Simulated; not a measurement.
Defect: interstitial Cu in rock-salt ZrN, neutral cell. The step: several atoms move together, Cu the farthest; the atom moves 2.30 Å along (0.00, 0.50, 0.00) of the unit cell; the moving atom starts with neighbours 4 N at 2.02; 4 Zr at 2.33 Å and ends with 4 N at 2.02; 4 Zr at 2.33 Å. DFT values are from the program (plane-wave PAW, 420 eV unless said) in a cell of 64 host sites, spin-restricted, static, with no finite-size correction. Sites that were not tried may lie lower. For the PBE band: the saddle point's order was not checked, and it lies on a symmetry element of the cell, where a band can be held. The barrier is not converged with the k-point mesh (PBE: 0.82 against 0.90 eV), so smaller differences between functionals are not resolved.

| Level | Forward barrier (eV) | Cost of the band or of the saddle's single point |
|---|---|---|
| CHGNet universal potential (has no charge state), its own band | 0.09 | - |
| PBE, a 3×3×3 k-point mesh shifted by half a step, band relaxed | 0.82 | around 5 core-hours (rough) |
| PBE, a 4×4×4 k-point mesh shifted by half a step, same geometries | 0.90 | roughly 28 core-minutes |
| r2SCAN at 500 eV, a 3×3×3 k-point mesh shifted by half a step, same geometries | ? | roughly 26 core-minutes |

### Question
What belongs in the gaps?

### Answer

- r2SCAN at 500 eV, a 3×3×3 k-point mesh shifted by half a step, same geometries, Forward barrier (eV): 0.78

The program is a first-principles code.
